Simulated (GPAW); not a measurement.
## Short convergence ladders for Ca (Fm-3m, 1 atom in the cell)

```yaml
crystal:
  lattice:
    - [0.00000, 2.79837, 2.79837]
    - [2.79837, 0.00000, 2.79837]
    - [2.79837, 2.79837, 0.00000]
  atoms:
    - { symbol: Ca, position: [0.00000, 0.00000, 0.00000] }
```

Base method: PBEsol, GPAW PAW datasets PBEsol (made by gpaw-setup) (plane waves; GPAW 25.7.0).

Base settings: mode = pw; ecut = 550 eV; xc = PBEsol; kpts = 8 8 8; mesh shift (steps) = 0 0 0; occupations.name = methfessel-paxton; occupations.width = 0.1 eV; occupations.order = 0; nbands = -7; symmetry.symmorphic = false.

**The width of Gaussian smearing**

In this ladder: kpts = 13 13 13.

Narrow widths need finer meshes than wide ones, so the last steps can hold mesh noise.

Only quantities that move along the ladder and can be compared are tabulated; pressure and forces are left out, as mesh noise rules them at narrow widths.

| occupations.width | free energy less the last step's (meV/atom) | energy extrapolated to zero width less the last step's (meV/atom) |
|---|---|---|
| 1 eV | -305.17 | -5.04 |
| 0.5 eV | -77.02 | -2.43 |
| 0.3 eV | -28.91 | -2.54 |
| 0.2 eV | -13.32 | -1.17 |
| 0.1 eV | -2.86 | -0.01 |
| 0.05 eV | 0.00 | 0.00 |

Widest occupations.width that holds the energy extrapolated to zero width within 0.5 meV/atom of the last step, with all finer ones: 0.1 eV; the step before is off by 1.2 meV/atom.

Widest occupations.width that holds the free energy within 5 meV/atom: not settled: the last two steps still differ by 2.9 meV/atom, over half the tolerance, so the ladder does not show it.

The extrapolation to zero width removes most of the smearing's effect on the energy.

**The width of cold smearing**

In this ladder: kpts = 13 13 13; occupations.name = marzari-vanderbilt; occupations.order = default.

Narrow widths need finer meshes than wide ones, so the last steps can hold mesh noise.

Only quantities that move along the ladder and can be compared are tabulated; pressure and forces are left out, as mesh noise rules them at narrow widths.

```tsv
occupations.width	free energy less the last step's (meV/atom)
1 eV	-65.16
0.5 eV	-12.39
0.3 eV	-4.75
0.2 eV	-2.20
0.1 eV	-0.11
0.05 eV	0.00
```

Widest occupations.width that holds the free energy within 1 meV/atom of the last step, with all finer ones: 0.1 eV; the step before is off by 2.2 meV/atom.

**The setting conv density**

Moved along: convergence.energy, convergence.eigenstates.

The mesh stays at the base's, so the ladder's end is converged at best in this setting alone.

Only quantities that move along the ladder and can be compared are tabulated.

| convergence.density | free energy less the last step's (meV/atom) | pressure (GPa) |
|---|---|---|
| 0.01 e/electron | -3.37 | -2.86 |
| 0.001 e/electron | 0.00 | -1.18 |
| 0.0001 e/electron | 0.00 | -1.20 |
| 1e-06 e/electron | 0.00 | -1.20 |
| 1e-07 e/electron | 0.00 | -1.20 |

Coarsest convergence.density that holds the free energy within 0.5 meV/atom of the last step, with all finer ones: 0.001 e/electron; the step before is off by 3.4 meV/atom.

Coarsest convergence.density that holds the pressure within 0.5 GPa of the last step, with all finer ones: 0.001 e/electron; the step before is off by 1.7 GPa.

On the base run: the starting cell has typed, rounded lattice constants, without a prior relaxation at this level. Its lattice was rescaled by up to half a per cent.

Left out of this page: 4 runs of the series outside the window shown, repeating another row's setting, or not comparable.
